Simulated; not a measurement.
**BP, pressure series**

The parent structure is BP in the zinc blende structure (space group F-43m, No. 216).

```yaml
crystal:
  lattice:
    - [0.00000, 2.26820, 2.26820]
    - [2.26820, 0.00000, 2.26820]
    - [2.26820, 2.26820, 0.00000]
  atoms:
    - { symbol: P, position: [0.75000, 0.75000, 0.75000] }
    - { symbol: B, position: [0.00000, 0.00000, 0.00000] }
```

Cell and atoms are relaxed at each pressure.

All numbers come from r2SCAN, without spin-orbit coupling, earlier PAW set.

Notes on the quantities. hole mass: degenerate bands, along [100].

```json
[
 {"variant": "base", "lattice parameter a": "8.573 bohr", "hole mass": "0.24, 0.24, 0.32 mₑ (at Γ)", "electron mass": "1.3 mₑ along k, 0.22 mₑ across (off the special points)", "band gap": "1.41 eV"},
 {"variant": "pressure −2 GPa", "lattice parameter a": "8.607 bohr", "hole mass": "0.24, 0.24, 0.31 mₑ (at Γ)", "electron mass": "1.3 mₑ along k, 0.22 mₑ across (off the special points)", "band gap": "1.43 eV"},
 {"variant": "pressure −1 GPa", "lattice parameter a": "…", "hole mass": "0.24, 0.24, 0.32 mₑ (at Γ)", "electron mass": "1.3 mₑ along k, 0.22 mₑ across (off the special points)", "band gap": "1.42 eV"},
 {"variant": "pressure 1.8 GPa", "lattice parameter a": "8.543 bohr", "hole mass": "0.24, 0.24, 0.32 mₑ (at Γ)", "electron mass": "1.3 mₑ along k, 0.22 mₑ across (off the special points)", "band gap": "1.39 eV"},
 {"variant": "pressure 4.2 GPa", "lattice parameter a": "8.505 bohr", "hole mass": "0.24, 0.24, 0.33 mₑ (at Γ)", "electron mass": "1.3 mₑ along k, 0.22 mₑ across (off the special points)", "band gap": "1.37 eV"},
 {"variant": "pressure 9 GPa", "lattice parameter a": "8.435 bohr", "hole mass": "0.23, 0.23, 0.34 mₑ (at Γ)", "electron mass": "1.4 mₑ along k, 0.22 mₑ across (off the special points)", "band gap": "1.34 eV"},
 {"variant": "pressure 18 GPa", "lattice parameter a": "8.319 bohr", "hole mass": "0.23, 0.23, 0.36 mₑ (at Γ)", "electron mass": "1.5 mₑ along k, 0.22 mₑ across (off the special points)", "band gap": "1.27 eV"},
 {"variant": "pressure 30 GPa", "lattice parameter a": "8.189 bohr", "hole mass": "0.23, 0.23, 0.39 mₑ (at Γ)", "electron mass": "–", "band gap": "1.19 eV"},
 {"variant": "pressure 45 GPa", "lattice parameter a": "8.052 bohr", "hole mass": "0.23, 0.23, 0.41 mₑ (at Γ)", "electron mass": "–", "band gap": "1.09 eV"},
 {"variant": "pressure 60 GPa", "lattice parameter a": "7.936 bohr", "hole mass": "0.22, 0.22, 0.44 mₑ (at Γ)", "electron mass": "–", "band gap": "1.00 eV"}
]
```

Problem. Fill in the withheld entries from the trend.

Solution. 
- pressure −1 GPa, lattice parameter a: 8.589 bohr

Load acts through the strain it causes; cell and atoms are relaxed under it. Effective masses come from finite differences of ±0.01 Å⁻¹. Along k means along the line from Γ to the band edge. The electron masses are taken at the lowest sampled k-point, which need not be the exact band minimum; a dash means that no reliable mass is given. Whether these cells are dynamically stable was not tested. No other phases were tried under pressure.
